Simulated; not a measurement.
Migration barriers: Ba vacancy in cubic BaSnO3, charge state -2

Defect: Ba vacancy in cubic BaSnO3, charge state -2. Method: PBE, PAW (plane waves to 420 eV).

Cell of 60 host sites held at the relaxed PBE lattice; one k-point at (0.250, 0.250, 0.250); Fermi-Dirac width 0.05 eV, spin-restricted; finite-size errors left in. Energies are static. Spin-orbit coupling is left out. PBE gaps are too small, and in this host the defect's levels may merge with the bands. The charge state is imposed; whether it is stable for some Fermi level was not computed. Forms of the defect that were not tried may lie lower.

Barriers: single points on a 2×2×2 k-point mesh shifted by half a step at the bands' geometries.

```csv
Route,Start site over the lowest site run (eV),Hop (Å),Forward barrier (eV),Backward barrier (eV),Neighbours at the start,Neighbours at the saddle,Saddle order,"Forward, on the band's own sampling (eV)"
a nearby Ba atom hops onto the vacant site,0.00,4.09,4.19,4.19,"2 O at 2.87, 2 O at 2.88, 4 O at 2.96, 2 O at 2.97, 2 O at 3.09; 4 Sn at 3.58 Å",4 O at 2.44; 4 Sn at 3.07 Å,"not checked, on a symmetry element",4.19
```

Paths come from nudged elastic bands with a climbing image.  A band can be held on a symmetry element, so unchecked saddle points there may be too high.

The whole set of runs took roughly 1.0 core-hours.
